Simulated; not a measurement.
**K$_{2}$NaYF$_{6}$ (space group Fm-3m, No. 225; a cell from a computed database, its experimental status unchecked)**

```cif
data_F24K8Na4Y4
_chemical_formula_sum 'K8 Na4 Y4 F24'
_space_group_name_H-M_alt 'Fm-3m'
_space_group_IT_number 225
_space_group_name_Hall '-F 4 2 3'
_cell_length_a 8.72855
_cell_length_b 8.72855
_cell_length_c 8.72855
_cell_angle_alpha 90.000
_cell_angle_beta 90.000
_cell_angle_gamma 90.000
loop_
_atom_site_label
_atom_site_type_symbol
_atom_site_symmetry_multiplicity
_atom_site_Wyckoff_symbol
_atom_site_fract_x
_atom_site_fract_y
_atom_site_fract_z
_atom_site_occupancy
K1 K 8 c 0.25000 0.25000 0.25000 1
Na1 Na 4 b 0.50000 0.50000 0.50000 1
Y1 Y 4 a 0.00000 0.00000 0.00000 1
F1 F 24 e 0.00000 0.00000 0.24638 1
```
(The calculation used a cell of 10 atoms; values per cell refer to that cell.)

All numbers come from DFT with r2SCAN, PAW potentials and a 500 eV plane-wave cutoff, no SOC, earlier PAW set. Γ-centred 7×7×7 mesh, Fermi–Dirac width 0.05 eV.

| Item | Result |
|---|---|
| Volume per atom | 16.63 Å³ |
| Density | 3.04 g/cm³ |
| Band gap | 7.34 eV, direct at Γ |
| Electron mass | 0.56 mₑ |
| Lowest conduction-band minima above the VBM | Γ 7.34 eV |
| Total energy | -1331.004 eV/atom (σ→0; compares only within this code and set-up) |

Masses are band curvatures over ±0.01 Å⁻¹ around the edge. Gaps are Kohn–Sham eigenvalue differences; semilocal functionals usually give less than the measured gap. Stability against distortions was not tested.
